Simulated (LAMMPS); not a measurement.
Twist boundaries about [110] in Pd (fcc) at 0 K, each the lowest of many starting structures.

All values are model results, not measurements: classical force field (static), pair style eam, the elements' _u3.eam files (universal-3 set of Foiles, Baskes and Daw), run in LAMMPS.

| rotation (°) | energy | Σ | excess volume | plane |
|---|---|---|---|---|
| 38.9 | 0.830 J/m² | 9 | 0.18 Å | (110) |
| 70.5 | 0.598 J/m² | 3 | 0.07 Å | (110) |
| 109 | 0.598 J/m² | 3 | 0.05 Å | (110) |
| 141 | 0.830 J/m² | 9 | 0.18 Å | (110) |

Caution (rows 38.9; 141): the lowest energy was reached by under three starts, so a lower structure may have been missed.

By the symmetry of the fcc crystal, the rotations 38.9° and 141° give the same boundary, and so do 70.5° and 109°. The differing excess volumes of the Σ3 rows are no effect of the angle: the searches ended in two structures of nearly equal energy.
